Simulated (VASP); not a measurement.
## W: transverse stress against strain

W (bcc, Im-3m, 15.735 Å³/atom at rest, cube axes along x, y and z) under a strain ε along a cube axis (axis z), the other axes held. PBEsol in VASP (plane waves, PAW), 480 eV, 20×20×20 Γ-centred mesh, Methfessel-Paxton smearing 0.10 eV; the primitive cell holds one atom, so no ions need relaxing. Stress is positive for a compressed cell.

Here s stands for strain and y for stress xx.

```csv
strain (%),stress xx (GPa)
-3.00,?
-1.50,2.85
-1.00,1.78
-0.50,0.74
0.00,-0.27
0.50,-1.27
1.00,-2.24
1.50,-3.18
```

Q: Fit y against s with a straight line, and predict the withheld value at s = -3.00.

A: Means: s 0, y -0.227. About the means, the sum of products is -14.070 and the sum of squares of s is 7.0000; the slope is their ratio. Least squares gives y = -0.227 - 2.0100·s. Residuals (row less fit): 0.062, -0.003, -0.038, -0.043, -0.038, -0.003, 0.062; standard error 0.050 (degrees of freedom: 5). The slope gives the elastic constant C12 = 201 ± 1.9 GPa. At the withheld row, y = -0.227 - 2.0100 × (-3.0) = 5.803 GPa. The calculation gives 6.36 GPa, 0.557 GPa above the prediction (5.8 % of the range of y with this value included). The row lies outside the fitted rows, so this is an extrapolation. From the scatter of the fitted rows alone, a prediction at this place has a standard error of 0.078 GPa, so the miss is 7.1 times that.

One order more, fitted to all 13 runs of the series, follows each within 0.06, so the miss is the next term of a smooth law. In a metal these values are sensitive to mesh and smearing; energies are taken to zero smearing, stresses follow the free energy. Rows are the converged runs of the series near zero and its far end; series whose fitted rows scatter by over a few per cent of the range, as at a crossing or softening among them, aren't shown in this form. Most that stay on the fit to the last digits aren't either.
